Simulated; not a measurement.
Start of a relaxation of In(As,Sb) alloy cell In8As5Sb3 (zinc blende start), prepared with a machine-learned potential:

```yaml
crystal:
  lattice:
    - [-6.35447, 6.35470, 6.35470]
    - [6.35447, -6.35470, 6.35470]
    - [6.35447, 6.35470, -6.35470]
  atoms:
    - { symbol: In, position: [0.98602, 0.23714, 0.73714] }
    - { symbol: In, position: [0.99816, 0.48447, 0.48447] }
    - { symbol: In, position: [0.98602, 0.73714, 0.23714] }
    - { symbol: In, position: [0.25000, 0.01553, 0.76369] }
    - { symbol: In, position: [0.99816, 0.98447, 0.98447] }
    - { symbol: In, position: [0.25000, 0.26369, 0.51553] }
    - { symbol: In, position: [0.25000, 0.51553, 0.26369] }
    - { symbol: In, position: [0.50184, 0.73631, 0.73631] }
    - { symbol: In, position: [0.25000, 0.76369, 0.01553] }
    - { symbol: In, position: [0.51398, 0.00112, 0.50112] }
    - { symbol: In, position: [0.50184, 0.23631, 0.23631] }
    - { symbol: In, position: [0.75000, 0.49888, 0.76286] }
    - { symbol: In, position: [0.51398, 0.50112, 0.00112] }
    - { symbol: In, position: [0.75000, 0.76286, 0.49888] }
    - { symbol: In, position: [0.75000, 0.99888, 0.26286] }
    - { symbol: In, position: [0.75000, 0.26286, 0.99888] }
    - { symbol: Sb, position: [0.25000, 0.49675, 0.99675] }
    - { symbol: Sb, position: [0.25000, 0.75000, 0.75000] }
    - { symbol: Sb, position: [0.25000, 0.99675, 0.49675] }
    - { symbol: As, position: [0.50428, 0.25428, 0.00000] }
    - { symbol: Sb, position: [0.25000, 0.25000, 0.25000] }
    - { symbol: As, position: [0.50428, 0.50000, 0.75428] }
    - { symbol: As, position: [0.50428, 0.75428, 0.50000] }
    - { symbol: Sb, position: [0.75000, 0.00325, 0.00325] }
    - { symbol: As, position: [0.50428, 0.00000, 0.25428] }
    - { symbol: As, position: [0.75000, 0.25000, 0.75000] }
    - { symbol: Sb, position: [0.75000, 0.50325, 0.50325] }
    - { symbol: As, position: [0.99572, 0.74572, 0.00000] }
    - { symbol: As, position: [0.75000, 0.75000, 0.25000] }
    - { symbol: As, position: [0.99572, 0.00000, 0.74572] }
    - { symbol: As, position: [0.99572, 0.24572, 0.50000] }
    - { symbol: As, position: [0.99572, 0.50000, 0.24572] }
```

All values below come from PBE (plane waves to 420 eV, PAW). No spin–orbit coupling. Its k-point mesh 3×3×3, Fermi–Dirac width 0.01 eV.

Held fixed: nothing of the cell; free forces relaxed under 0.03 eV/Å.

What does it relax into, and how much energy is released?

The energy falls by 0.251 eV, and the end has space group P-4m2, which the start had and the run cannot lower.

```yaml
crystal:
  lattice:
    - [-6.34353, 6.36702, 6.36702]
    - [6.34353, -6.36702, 6.36702]
    - [6.34353, 6.36702, -6.36702]
  atoms:
    - { symbol: In, position: [0.98985, 0.24311, 0.74311] }
    - { symbol: In, position: [0.99837, 0.48836, 0.48836] }
    - { symbol: In, position: [0.98985, 0.74311, 0.24311] }
    - { symbol: In, position: [0.25000, 0.01164, 0.76001] }
    - { symbol: In, position: [0.99837, 0.98836, 0.98836] }
    - { symbol: In, position: [0.25000, 0.26001, 0.51164] }
    - { symbol: In, position: [0.25000, 0.51164, 0.26001] }
    - { symbol: In, position: [0.50163, 0.73999, 0.73999] }
    - { symbol: In, position: [0.25000, 0.76001, 0.01164] }
    - { symbol: In, position: [0.51015, 0.00326, 0.50326] }
    - { symbol: In, position: [0.50163, 0.23999, 0.23999] }
    - { symbol: In, position: [0.75000, 0.49674, 0.75689] }
    - { symbol: In, position: [0.51015, 0.50326, 0.00326] }
    - { symbol: In, position: [0.75000, 0.75689, 0.49674] }
    - { symbol: In, position: [0.75000, 0.99674, 0.25689] }
    - { symbol: In, position: [0.75000, 0.25689, 0.99674] }
    - { symbol: Sb, position: [0.25000, 0.49999, 0.99999] }
    - { symbol: Sb, position: [0.25000, 0.75000, 0.75000] }
    - { symbol: Sb, position: [0.25000, 0.99999, 0.49999] }
    - { symbol: As, position: [0.50392, 0.25392, 0.00000] }
    - { symbol: Sb, position: [0.25000, 0.25000, 0.25000] }
    - { symbol: As, position: [0.50392, 0.50000, 0.75392] }
    - { symbol: As, position: [0.50392, 0.75392, 0.50000] }
    - { symbol: Sb, position: [0.75000, 0.00001, 0.00001] }
    - { symbol: As, position: [0.50392, 0.00000, 0.25392] }
    - { symbol: As, position: [0.75000, 0.25000, 0.75000] }
    - { symbol: Sb, position: [0.75000, 0.50001, 0.50001] }
    - { symbol: As, position: [0.99608, 0.74608, 0.00000] }
    - { symbol: As, position: [0.75000, 0.75000, 0.25000] }
    - { symbol: As, position: [0.99608, 0.00000, 0.74608] }
    - { symbol: As, position: [0.99608, 0.24608, 0.50000] }
    - { symbol: As, position: [0.99608, 0.50000, 0.24608] }
```
